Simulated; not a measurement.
Starting geometry of a relaxation of a model of amorphous Ge$_{36}$S$_{72}$, as a machine-learned potential (CHGNet) left it. It is a model cell: composition and starting density were chosen by hand, and all elements were melted together.

```yaml
crystal:
  lattice:
    - [14.17860, 0.00000, 0.00000]
    - [0.00000, 14.17860, 0.00000]
    - [0.00000, 0.00000, 14.17860]
  atoms:
    - { symbol: Ge, position: [0.15808, 0.95230, 0.03785] }
    - { symbol: Ge, position: [0.85685, 0.61256, 0.34107] }
    - { symbol: Ge, position: [0.33050, 0.51211, 0.44972] }
    - { symbol: Ge, position: [0.01955, 0.52573, 0.93872] }
    - { symbol: Ge, position: [0.88137, 0.54254, 0.14923] }
    - { symbol: Ge, position: [0.23177, 0.10700, 0.42868] }
    - { symbol: Ge, position: [0.86435, 0.31737, 0.95522] }
    - { symbol: Ge, position: [0.34709, 0.56898, 0.09591] }
    - { symbol: Ge, position: [0.92652, 0.14367, 0.68909] }
    - { symbol: Ge, position: [0.24024, 0.60714, 0.85282] }
    - { symbol: Ge, position: [0.53330, 0.59558, 0.37937] }
    - { symbol: Ge, position: [0.74721, 0.27477, 0.37040] }
    - { symbol: Ge, position: [0.39502, 0.99863, 0.36047] }
    - { symbol: Ge, position: [0.85439, 0.69806, 0.95288] }
    - { symbol: Ge, position: [0.41534, 0.25971, 0.85896] }
    - { symbol: Ge, position: [0.83904, 0.86519, 0.29981] }
    - { symbol: Ge, position: [0.36165, 0.04297, 0.84392] }
    - { symbol: Ge, position: [0.87228, 0.88725, 0.55767] }
    - { symbol: Ge, position: [0.84458, 0.04239, 0.05373] }
    - { symbol: Ge, position: [0.78796, 0.34595, 0.72112] }
    - { symbol: Ge, position: [0.00750, 0.10349, 0.46915] }
    - { symbol: Ge, position: [0.64414, 0.84188, 0.66444] }
    - { symbol: Ge, position: [0.46848, 0.85175, 0.77980] }
    - { symbol: Ge, position: [0.35563, 0.36047, 0.08363] }
    - { symbol: Ge, position: [0.16002, 0.61751, 0.66660] }
    - { symbol: Ge, position: [0.60958, 0.39199, 0.80401] }
    - { symbol: Ge, position: [0.52637, 0.86390, 0.22754] }
    - { symbol: Ge, position: [0.29731, 0.80002, 0.19102] }
    - { symbol: Ge, position: [0.04069, 0.57202, 0.50619] }
    - { symbol: Ge, position: [0.04229, 0.15686, 0.09015] }
    - { symbol: Ge, position: [0.27060, 0.15315, 0.15744] }
    - { symbol: Ge, position: [0.03649, 0.08278, 0.85749] }
    - { symbol: Ge, position: [0.56073, 0.36940, 0.48164] }
    - { symbol: Ge, position: [0.83646, 0.83656, 0.79520] }
    - { symbol: Ge, position: [0.71674, 0.08845, 0.23186] }
    - { symbol: Ge, position: [0.52643, 0.64575, 0.91604] }
    - { symbol: S, position: [0.10145, 0.47932, 0.39080] }
    - { symbol: S, position: [0.51676, 0.70070, 0.76032] }
    - { symbol: S, position: [0.46822, 0.32670, 0.36108] }
    - { symbol: S, position: [0.46996, 0.46980, 0.06968] }
    - { symbol: S, position: [0.73648, 0.80298, 0.54362] }
    - { symbol: S, position: [0.67655, 0.24857, 0.78315] }
    - { symbol: S, position: [0.88849, 0.19141, 0.11230] }
    - { symbol: S, position: [0.97245, 0.64086, 0.23465] }
    - { symbol: S, position: [0.68808, 0.46443, 0.68651] }
    - { symbol: S, position: [0.12637, 0.70274, 0.79837] }
    - { symbol: S, position: [0.07807, 0.24617, 0.50283] }
    - { symbol: S, position: [0.24123, 0.82395, 0.33873] }
    - { symbol: S, position: [0.40483, 0.23170, 0.16748] }
    - { symbol: S, position: [0.95369, 0.86342, 0.68989] }
    - { symbol: S, position: [0.36492, 0.85114, 0.41149] }
    - { symbol: S, position: [0.00695, 0.67255, 0.99245] }
    - { symbol: S, position: [0.64272, 0.49989, 0.45415] }
    - { symbol: S, position: [0.81400, 0.67969, 0.80048] }
    - { symbol: S, position: [0.87719, 0.10273, 0.83496] }
    - { symbol: S, position: [0.30561, 0.57039, 0.71440] }
    - { symbol: S, position: [0.17835, 0.80180, 0.08618] }
    - { symbol: S, position: [0.27933, 0.05681, 0.02578] }
    - { symbol: S, position: [0.31716, 0.38347, 0.54093] }
    - { symbol: S, position: [0.68401, 0.05144, 0.08358] }
    - { symbol: S, position: [0.87127, 0.05649, 0.55497] }
    - { symbol: S, position: [0.34803, 0.66804, 0.96262] }
    - { symbol: S, position: [0.13940, 0.23883, 0.18259] }
    - { symbol: S, position: [0.50534, 0.91064, 0.63684] }
    - { symbol: S, position: [0.72168, 0.94090, 0.75711] }
    - { symbol: S, position: [0.80231, 0.47699, 0.26989] }
    - { symbol: S, position: [0.90577, 0.26950, 0.35530] }
    - { symbol: S, position: [0.66615, 0.23805, 0.24305] }
    - { symbol: S, position: [0.34946, 0.16777, 0.74641] }
    - { symbol: S, position: [0.77271, 0.61432, 0.05891] }
    - { symbol: S, position: [0.06597, 0.49224, 0.64144] }
    - { symbol: S, position: [0.40717, 0.88876, 0.12193] }
    - { symbol: S, position: [0.16530, 0.47618, 0.90517] }
    - { symbol: S, position: [0.29552, 0.28507, 0.95780] }
    - { symbol: S, position: [0.57699, 0.73707, 0.09715] }
    - { symbol: S, position: [0.37744, 0.66372, 0.21869] }
    - { symbol: S, position: [0.85043, 0.85865, 0.95417] }
    - { symbol: S, position: [0.88793, 0.41430, 0.82534] }
    - { symbol: S, position: [0.88529, 0.59833, 0.49581] }
    - { symbol: S, position: [0.66823, 0.46405, 0.93391] }
    - { symbol: S, position: [0.18530, 0.25533, 0.40401] }
    - { symbol: S, position: [0.88721, 0.28104, 0.61793] }
    - { symbol: S, position: [0.23906, 0.46062, 0.13137] }
    - { symbol: S, position: [0.97019, 0.43395, 0.06466] }
    - { symbol: S, position: [0.66682, 0.25004, 0.50236] }
    - { symbol: S, position: [0.42734, 0.62164, 0.50422] }
    - { symbol: S, position: [0.12857, 0.00284, 0.48926] }
    - { symbol: S, position: [0.21014, 0.57195, 0.36316] }
    - { symbol: S, position: [0.45260, 0.40931, 0.82017] }
    - { symbol: S, position: [0.66596, 0.83779, 0.14180] }
    - { symbol: S, position: [0.51081, 0.05263, 0.89629] }
    - { symbol: S, position: [0.54113, 0.90899, 0.90887] }
    - { symbol: S, position: [0.73862, 0.98973, 0.34999] }
    - { symbol: S, position: [0.08852, 0.93909, 0.89564] }
    - { symbol: S, position: [0.12969, 0.70181, 0.53554] }
    - { symbol: S, position: [0.37857, 0.09299, 0.48662] }
    - { symbol: S, position: [0.45296, 0.37694, 0.59742] }
    - { symbol: S, position: [0.41688, 0.45838, 0.32024] }
    - { symbol: S, position: [0.08163, 0.11910, 0.70936] }
    - { symbol: S, position: [0.75168, 0.72828, 0.32153] }
    - { symbol: S, position: [0.04463, 0.00343, 0.13630] }
    - { symbol: S, position: [0.31824, 0.89614, 0.80318] }
    - { symbol: S, position: [0.94749, 0.85667, 0.42438] }
    - { symbol: S, position: [0.07503, 0.20958, 0.94409] }
    - { symbol: S, position: [0.71062, 0.34857, 0.00945] }
    - { symbol: S, position: [0.52377, 0.02681, 0.27806] }
    - { symbol: S, position: [0.25536, 0.03784, 0.27867] }
    - { symbol: S, position: [0.93483, 0.12692, 0.33127] }
```

Computed with PBE, scalar-relativistic without spin-orbit coupling (plane waves to 420 eV, PAW). Sampling: the zone centre alone; Fermi-Dirac width 0.05 eV; no spin polarisation. The cell may change its shape at fixed volume.

Bonds are counted up to Ge-Ge 2.85 Å, Ge-S 2.76 Å, S-S 2.39 Å.

What does the relaxation do?

The energy falls by 91 meV/atom in 53 steps, and the largest force component goes from 1.71 to 0.021 eV/Å. The calculation finished and met its thresholds. Stress components of up to 1.3 GPa stay. Mean coordination at one set of cut-offs (metal atoms count anions alone where O, N, F or Cl are present): Ge 3.64 to 3.78, S 2.07 to 2.11.

Which 12 atoms move most, and how (Å, apart from the cell's own change and a common shift)?


| atom | dx | dy | dz |
|---|---|---|---|
| S90 | -2.29 | -0.18 | -1.62 |
| S88 | 1.07 | 0.48 | 1.22 |
| Ge4 | -0.02 | 0.14 | -1.58 |
| S86 | 1.43 | -0.60 | 0.05 |
| S58 | 0.70 | -0.99 | -0.85 |
| S53 | 0.45 | -1.32 | -0.15 |
| Ge7 | -0.90 | -0.07 | 1.03 |
| S75 | 0.33 | -0.32 | -1.22 |
| S102 | -0.09 | 0.26 | -1.22 |
| S43 | 0.27 | -0.88 | 0.83 |
| S85 | -0.09 | -1.20 | -0.25 |
| S37 | 0.90 | 0.83 | -0.04 |
